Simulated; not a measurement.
Several settings converged on SrO (Fm-3m, 2 atoms in the cell)

```xyz
2
Lattice="0.0000 2.5671 2.5671 2.5671 0.0000 2.5671 2.5671 2.5671 0.0000" Properties=species:S:1:pos:R:3 pbc="T T T"
Sr     0.0000     0.0000     0.0000
O      2.5671     2.5671     2.5671
```

Base method: PBEsol, PAW files made with PBE (plane waves).

Base settings: basis.ecutwfc = 420 eV; kpoints.mp_grid.grid = 8 8 8; hamiltonian.xc = pbesol; hamiltonian.pseudopotentials = {kind: paw} (the program's default PAW files); scf.occupations.method = fermi_dirac; scf.occupations.width = 0.05 eV.

The count of work is k-points × plane waves × bands × iterations; it is no time. Core times come from one kind of shared machine, to one figure; runs under 30 s give none.

**The force threshold of a relaxation**

On SrO (I4mm, 2 atoms in the cell): one atom moved by 0.15 angstrom.

In this ladder: relax = atoms.

The mesh stays at the base's, so the ladder's end is converged at best in this setting alone.

Only quantities that move along the ladder and can be compared are tabulated.

| relax.f_tol | free energy less the last step's (meV/atom) | largest force left (eV/Å) | relaxation steps |
|---|---|---|---|
| 0.2 eV/Å | 2.61 | 0.1485 | 2 |
| 0.1 eV/Å | 0.00 | 0.0033 | 3 |
| 0.05 eV/Å | 0.00 | 0.0033 | 3 |
| 0.03 eV/Å | 0.00 | 0.0033 | 4 |
| 0.02 eV/Å | 0.00 | 0.0033 | 4 |
| 0.01 eV/Å | 0.00 | 0.0033 | 4 |
| 0.005 eV/Å | 0.00 | 0.0033 | 4 |
| 0.002 eV/Å | 0.00 | 0.0001 | 5 |
| 0.001 eV/Å | 0.00 | 0.0001 | 5 |

Coarsest relax.f_tol that holds the free energy within 1 meV/atom of the last step, with all finer ones: 0.1 eV/Å; the step before is off by 2.6 meV/atom.

Coarsest relax.f_tol that holds the largest force left within 0.01 eV/Å of the last step, with all finer ones: 0.1 eV/Å; the step before is off by 0.15 eV/Å.

**The size of the supercell around a displaced atom**

On SrO (Fm-3m, 4 atoms in the cell), and larger cells.

Steps: 2 x 1 x 1 supercell, one Sr atom moved by 0.02 angstrom along z; 2 x 2 x 1 supercell, one Sr atom moved by 0.02 angstrom along z; and so on, with the mesh thinned in proportion.

Only quantities that move along the ladder and can be compared are tabulated.

```tsv
atoms	largest change of a force by the displacement (eV/Å)	count of work / last	core time / last (rough)
4	0.1161	0.061	–
8	0.1472	0.12	–
16	0.1401	0.19	–
24	0.1424	0.85	0.6
36	0.1448	1.0	0.8
54	0.1447	1.0	1
```

Smallest size that holds the largest change of a force by the displacement within 0.0005 eV/Å of the last step, with all finer ones: 36; the step before is off by 0.0023 eV/Å.

On the base run: the starting cell has typed, rounded lattice constants, without a prior relaxation at this level. Its lattice was rescaled by up to half a per cent.

Left out of this page: 1 run of the series stopped by limits of time or memory.

Keys are those of the program.
